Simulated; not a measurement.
TlF (Pbcm, No. 57)

Level of theory: HSE06 (PAW).

Settings: plane-wave cutoff 460 eV, 6×4×4 k mesh (along the axes of the cell as run), Fermi–Dirac smearing 0.01 eV, scalar-relativistic PAW data made under PBE.

Cell: relaxed at this level.

band gap: 4.17 eV
smallest direct gap on the k points sampled: 4.49 eV
direct gap at Γ: 4.93 eV

Note: the volume lies 16 % above that of the published cell; the cell has widely spaced layers and the level no dispersion term, so their spacing and the moduli can rest on weak binding.

Spin–orbit coupling is not included; with these elements it can move the gap by several tenths of an eV or more.

The computed numbers hold no vibrational or temperature effects.
